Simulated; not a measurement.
## By hand: formation energy of the neutral 4 V_Li in LiNbO2 (P6₃/mmc)

Subject: the formation energy of the neutral 4 V_Li in LiNbO2 (P6₃/mmc). Reaction: 8 LiNbO2 (P6₃/mmc) → cell A + 4 Li (bcc).

A: a supercell of 32 sites of LiNbO2 (P6₃/mmc) with four empty Li sites amid 6 O; the closest two of these centres are 2.9 Å apart, the farthest 2.9 Å; the host is a cell whose start was taken from, or built on, an entry of a structure database, and that this text hasn't matched to a measured one; partly filled levels (a metallic host or states in the gap) with PBE; spin state with PBE: run without spin.

Method: PAW, neutral cells at 0 K with nuclei at rest, on structures from PBE+D3(BJ). The program runs with its default PAW set. Other levels take these structures. The lattices are those relaxed with PBE+D3(BJ), so at other levels the solids can be strained, which adds to the spread. Larger cells are relaxed from a start prepared with the learned potential CHGNet till forces fall under 0.03 eV/Å, which some starts already meet. A dispersion term (D3(BJ), or D4 for r2SCAN) was computed beside these levels and is taken off wherever the name lacks it. The PAW files were made for PBE and serve at the other functionals too. Space groups of crystals are read within 0.01 Å. No Hubbard U is applied. The cell is small for its defects, so this is an ordered compound on the host's lattice rather than an isolated defect. The value holds for the reservoirs listed; other chemical potentials shift it. Cell A has symmetry P-3m1 within 0.02 Å and got no random move, so less symmetric positions, which may lie lower, weren't tried.

Total energies of the cells in eV, at zero smearing width. They compare only within one column; the weights balance every element.

```json
[
 {"cell": "A: LiNbO2:4 V_Li", "atoms": "28", "weight": "+1", "PBE": "-46341.44711", "RPBE": "-46426.50238"},
 {"cell": "Li (bcc)", "atoms": "1", "weight": "+4", "PBE": "-204.67771", "RPBE": "-205.42168"},
 {"cell": "LiNbO2 (P6₃/mmc)", "atoms": "32", "weight": "−1", "PBE": "-47171.52938", "RPBE": "-47258.78218"}
]
```

PBE: (-46341.44711) + 4 × (-204.67771) − (-47171.52938) = 11.371 eV.

RPBE: (-46426.50238) + 4 × (-205.42168) − (-47258.78218) = 10.593 eV.
